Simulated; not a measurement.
A working input for NiSb (P1, 8 atoms in the cell) (DFT, PBE, plane waves, PAW files):

Input:
```yaml
# NiSb
crystal:
  lattice:
    - [3.601581, 0.000000, 0.000000]
    - [-1.800790, 3.119060, 0.000000]
    - [0.000000, 0.000000, 12.150388]
  atoms:
    - { symbol: Ni, position: [0.309861, 0.663099, 0.126789], spin: 2.0 }
    - { symbol: Ni, position: [0.689466, 0.343990, 0.628608], spin: 2.0 }
    - { symbol: Ni, position: [0.680561, 0.341827, 0.872575], spin: 2.0 }
    - { symbol: Ni, position: [0.365206, 0.652260, 0.387256], spin: 2.0 }
    - { symbol: Sb, position: [0.007518, 0.013123, -0.003050] }
    - { symbol: Sb, position: [0.007411, 0.013128, 0.492890] }
    - { symbol: Sb, position: [0.294404, 0.645770, 0.746319] }
    - { symbol: Sb, position: [0.645573, 0.326802, 0.248613] }
kpoints:
  mp_grid: { grid: [4, 4, 1] }
hamiltonian:
  xc: pbe
  pseudopotentials: { paw: { folder: ./paw }, kind: paw }
magnetization:
  spin_polarized: true
scf:
  occupations: { method: gaussian, width: 0.136 }
output:
  forces: true
  eigenvalues: true
  stress: true
```

The run converged in 18 iterations: free energy E − TS (on the zero of these files) -49296.9674 eV; Fermi level (on the code's own zero) 15.51 eV; pressure 9.90 GPa; largest force (vector length) 2.079 eV/Å; size of the cell's spin moment 0.00 μB. Each of these slips is then made, one at a time:

(1)
```diff
-magnetization:
-  spin_polarized: true
```

(2)
```diff
-# NiSb
+# Ni4Sb5
+    - { symbol: Sb, position: [0.348193, 0.696874, 0.740954] }
```

(3)
```diff
-    - [3.601581, 0.000000, 0.000000]
-    - [-1.800790, 3.119060, 0.000000]
-    - [0.000000, 0.000000, 12.150388]
+    - [1.905875, 0.000000, 0.000000]
+    - [-0.952937, 1.650535, 0.000000]
+    - [0.000000, 0.000000, 6.429708]
```

Predict the outcome of each change.


(1) Moments on atoms without the switch for spin. The program stopped before any SCF iteration, with the message: Error: inconsistent input (magnetization.spin_polarized): false but per-atom `spin:`, `per_species`, `initial_magnetization`, `magnetic_field`, or `spin_locking` is set.

(2) One atom entered twice. The run ended without a result after 26 iterations.
```
refused after 26 iterations: one_centre_occupation = 1.32e1 (threshold 2.00e0); read on the Sb atom at site 6 (counted from 0), in its partial waves of l = 3. The loop had accepted its state. The figure is how many electrons the atom's PAW partial-wave expansion lays in one spin orbital inside its sphere. Of a state that the partial waves describe, [...]
```

(3) Cell lengths in the wrong unit (bohr against Å). The run ended without a result after 25 iterations.
```
refused after 25 iterations: one_centre_occupation = 3.54e0 (threshold 2.00e0); read on the Sb atom at site 5 (counted from 0), in its partial waves of l = 3. The loop had accepted its state. The figure is how many electrons the atom's PAW partial-wave expansion lays in one spin orbital inside its sphere. Of a state that the partial waves describe, [...]
```

The starting cell was generated: these elements placed on a structure prototype, without a prior relaxation; it need not be a known phase or ordering of this composition. Its atoms were displaced at random from the sites of space group no. 194. The starting moments vanished: the run ended non-magnetic, which need not be the lowest state. The program warned that a starting moment was not kept. In the base run, with a pressure of about 10 GPa the cell is away from its equilibrium volume at this level. In the base run, forces exceed 1 eV/Å. The program's pressure includes its estimate of the finite-basis (Pulay) stress. Without a gap this mesh is coarse (it stands for a supercell whose shortest vector is 12 Å).

Left out of this page: 4 runs of the series outside the window shown, repeating another row's setting, or not comparable.
